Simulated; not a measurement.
Band offset of GaAs/MgSe (110) on GaAs by the potential line-up, from a (110) superlattice of 6 layers of GaAs and 8 of MgSe (both in the zinc blende type), in-plane lattice that of GaAs; the cell holds Ga6As6Mg8Se8 (MgSe held in this type, which need not be the stable form); the substrate's cell, relaxed on its own mesh, departs from cubic by 0.1 %. Offsets are the edge of MgSe less that of GaAs.

Values marked by level come from PBE (plane waves to 420 eV, PAW); r2SCAN (plane waves to 500 eV, PAW); HSE06 (plane waves to 420 eV, PAW). Geometries and values that name no level are of the first. Spin–orbit coupling is left out; PBE gaps are too small against experiment. Its k-point mesh 8×6×1, Fermi–Dirac width 0.01 eV. HSE06 ran on meshes of its own (5×4×5); its edges and gaps are taken over the mesh and over extra points off it, mostly where PBE has its edges.

```tsv
quantity (eV)	GaAs	MgSe
valence edge over the bulk's mean potential (HSE06)	1.198	0.097
conduction edge over the same (HSE06)	2.193	3.475
```

In the superlattice the mean electrostatic potential energy in MgSe lies -0.494 eV against that in GaAs (PBE).

Q: Work out the offsets and the type of alignment.

A: Valence: 0.097 − (1.198) + (-0.494) = -1.595 eV. Conduction: 3.475 − (2.193) + (-0.494) = +0.788 eV. The junction is type I (straddling).
